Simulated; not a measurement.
CsPbBr3 in the cubic perovskite type, held in plane at the (001) lattices named and relaxed along the normal at PBE; compressive side, with one row just past zero strain. Left out are strains over 5 %, unequal in-plane strains and gaps under 0.1 eV.

Computed with PBE (plane waves to 420 eV, PAW). No spin–orbit coupling; in lead halide perovskites it splits the Pb 6p conduction band and lowers the gap greatly, so these gaps are far above those with it.

| in-plane lattice of | in-plane strain (%) | PBE gap (eV) |
|---|---|---|
| CsSnBr3 -3 % | -4.780 | 1.11 |
| CsPbCl3 | -4.450 | 1.17 |
| CsSnBr3 -2 % | -3.800 | 1.27 |
| CsPbCl3 +1 % | -3.490 | 1.32 |
| CsPbBr3 -3 % | -3.000 | 1.39 |
| CsPbBr3 -2 % | -2.000 | 1.54 |
| CsSnBr3 | -1.830 | 1.56 |
| CsPbBr3 -1 % | -1.000 | 1.66 |
| CsSnBr3 +1 % | -0.8500 | withheld |
| CsSnBr3 +2 % | 0.1300 | 1.78 |

Fit y = a + b x to the rows shown by least squares, with x the second column and y the third, and predict the withheld row.

The fit gives a = 1.794 and b = 0.138, with a root-mean-square miss of 0.017 on the rows shown. At x = -0.8500 it predicts 1.68; the run gives 1.68, a miss of 0.00.
